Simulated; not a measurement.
## (GaAs)9/(InAs)9 zinc blende (111) superlattice on GaAs

A (111) superlattice of 9 double layers of GaAs and 9 of InAs (both in the zinc blende type), in-plane lattice that of GaAs; the cell holds Ga9As18In9.

All values below come from PBE (plane waves to 420 eV, PAW). No spin–orbit coupling; PBE gaps are too small against experiment. Its k-point mesh 9×9×1, Fermi–Dirac width 0.01 eV.

```
Quantity                                                                                                                   Result
-----------------------------------------------------------------------  --------------------------------------------------------
period                                                                                                                    63.43 Å
in-plane lattice vector                                                                                                   4.063 Å
strain of bulk InAs held on this lattice, in plane and along the normal                                     -7.12 %, then +4.47 %
PBE gap of the superlattice over the mesh and listed points off it       under 0.05 eV, a closing that PBE's small gaps can cause
```

```yaml
crystal:
  lattice:
    - [4.06308, 0.00000, 0.00000]
    - [-2.03154, 3.51873, 0.00000]
    - [0.00000, 0.00000, 63.42878]
  atoms:
    - { symbol: Ga, position: [0.00000, 0.00000, 0.99896] }
    - { symbol: As, position: [0.00000, 0.00000, 0.03820] }
    - { symbol: Ga, position: [0.33333, 0.66667, 0.05127] }
    - { symbol: As, position: [0.33333, 0.66667, 0.09049] }
    - { symbol: Ga, position: [0.66667, 0.33333, 0.10357] }
    - { symbol: As, position: [0.66667, 0.33333, 0.14279] }
    - { symbol: Ga, position: [0.00000, 0.00000, 0.15586] }
    - { symbol: As, position: [0.00000, 0.00000, 0.19508] }
    - { symbol: Ga, position: [0.33333, 0.66667, 0.20816] }
    - { symbol: As, position: [0.33333, 0.66667, 0.24738] }
    - { symbol: Ga, position: [0.66667, 0.33333, 0.26045] }
    - { symbol: As, position: [0.66667, 0.33333, 0.29969] }
    - { symbol: Ga, position: [0.00000, 0.00000, 0.31276] }
    - { symbol: As, position: [0.00000, 0.00000, 0.35199] }
    - { symbol: Ga, position: [0.33333, 0.66667, 0.36507] }
    - { symbol: As, position: [0.33333, 0.66667, 0.40433] }
    - { symbol: Ga, position: [0.66667, 0.33333, 0.41736] }
    - { symbol: As, position: [0.66667, 0.33333, 0.45640] }
    - { symbol: In, position: [0.00000, 0.00000, 0.47333] }
    - { symbol: As, position: [0.00000, 0.00000, 0.51511] }
    - { symbol: In, position: [0.33333, 0.66667, 0.53214] }
    - { symbol: As, position: [0.33333, 0.66667, 0.57392] }
    - { symbol: In, position: [0.66667, 0.33333, 0.59098] }
    - { symbol: As, position: [0.66667, 0.33333, 0.63275] }
    - { symbol: In, position: [0.00000, 0.00000, 0.64982] }
    - { symbol: As, position: [0.00000, 0.00000, 0.69157] }
    - { symbol: In, position: [0.33333, 0.66667, 0.70864] }
    - { symbol: As, position: [0.33333, 0.66667, 0.75039] }
    - { symbol: In, position: [0.66667, 0.33333, 0.76746] }
    - { symbol: As, position: [0.66667, 0.33333, 0.80920] }
    - { symbol: In, position: [0.00000, 0.00000, 0.82626] }
    - { symbol: As, position: [0.00000, 0.00000, 0.86800] }
    - { symbol: In, position: [0.33333, 0.66667, 0.88505] }
    - { symbol: As, position: [0.33333, 0.66667, 0.92678] }
    - { symbol: In, position: [0.66667, 0.33333, 0.94384] }
    - { symbol: As, position: [0.66667, 0.33333, 0.98585] }
```
